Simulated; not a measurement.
The reference is KNbO₃ in the cubic perovskite structure (space group Pm-3m, No. 221; a = 3.996 Å). Axes: x, y, z lie along the cube axes.

All numbers come from r2SCAN (PAW, spin-orbit coupling left out), earlier PAW set.

Strains are applied to the cell and any free atomic positions relax; under biaxial strain the out-of-plane vector relaxes too.

One change was made to it. Results:

```csv
quantity,base,after
energy relative to the base (free energy F),0 meV/atom,+15 meV/atom
smallest direct gap,2.63 eV,2.53 eV
```

Which of these changes matches the shifts?
(A) biaxial strain +1.19 %, plane normal [110], relaxed out of plane
(B) isotropic strain +1.50 %
(C) biaxial strain −0.99 %, plane normal [001], relaxed out of plane

B, isotropic strain +1.50 %. For comparison, the energy relative to the base in the other runs: biaxial strain +1.19 %, plane normal [110], relaxed out of plane gives +4.3 meV/atom; biaxial strain −0.99 %, plane normal [001], relaxed out of plane gives +3.8 meV/atom.

Whether these cells are dynamically stable was not tested. Many cubic perovskites are stable only at high temperature; tilts and polar distortions were not tested. This is not the structure that KNbO3 has at room temperature and ambient pressure.
